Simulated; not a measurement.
## Effect of Cd → In on Cd

The parent structure is Cd in the hcp (Mg type) structure (space group P6_3/mmc, No. 194; a = 2.962 Å, c = 5.801 Å).

It is then changed as follows: every Cd is replaced by In, then cell and atoms are relaxed.

Calculations: r2SCAN, no spin-orbit coupling, earlier PAW set. Settings: 16×16×9 k-points, 0.05 eV Fermi–Dirac smearing, for the changed cell.

| quantity | base | changed | shift |
|---|---|---|---|
| volume per atom | 22.04 Å³ | 26.43 Å³ | +4.39 Å³ |
| lattice parameter a | 2.962 Å | 3.334 Å | +0.372 Å |
| c/a ratio | 1.958 | 1.648 | -0.3109 |
| space group | P6_3/mmc (No. 194) | P6_3/mmc (No. 194) | – |
| shortest interatomic distance | 2.962 Å | 3.334 Å | +0.372 Å |
| band gap | zero | zero | – |

Stability against distortions was not tested. For In in this form, whether it has been made was not checked. No dispersion term is included. This is not the structure that In has at room temperature and ambient pressure.
